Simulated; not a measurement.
Mg$_{2}$Ge under load (space group Immm), r2SCAN with spin-orbit coupling, rigid bands. Condition of this run: uniaxial stress along [110] of -1 GPa (compression positive) (the target of the relaxation). Band gap 0.34 eV, N_c = 6.09e18 cm⁻³ and N_v = 1.23e19 cm⁻³ at 300 K, conductivity masses along y (a = (0.02, 3.20, 3.18) Å; b = (3.20, 0.02, 3.18) Å; c = (3.21, 3.21, 0.00) Å) of 0.241 mₑ (electrons) and 0.441 mₑ (holes). Take k_BT = 0.02585 eV.

### Question
Find the intrinsic carrier density and the intrinsic Fermi level.

### Answer
n_i = √(N_c N_v) exp(−E_g/2k_BT) = 8.65e18 × exp(−6.58) = 1.2e16 cm⁻³. The level lies (k_BT/2) ln(N_v/N_c) = 9 meV from mid-gap (positive towards the conduction band). Each 0.1 eV added to the gap lowers n_i by a factor of 6.9.

### Question
A film of it is 5 nm thick, with its normal along the direction named. Estimate the confinement energies in an infinite well.

### Answer
ħ²π²/(2m t²) = 0.376 eV·nm²/(m/mₑ × t²) gives 62.4 meV for electrons and 34.1 meV for holes, so the gap would widen to about 0.44 eV. Finite barriers and nonparabolic bands lower this, and with several valleys or bands the heaviest mass along the normal sets the lowest level, not this average.

### Question
What thermal injection velocity √(2k_BT/πm) limits a ballistic channel along the direction named?

### Answer
1.10e7 cm/s for electrons and 8.10e6 cm/s for holes, a ratio of √(m_h/m_e) = 1.35, for dilute carriers.

Rigid bands with the computed gap; masses take one relaxation time for all states.
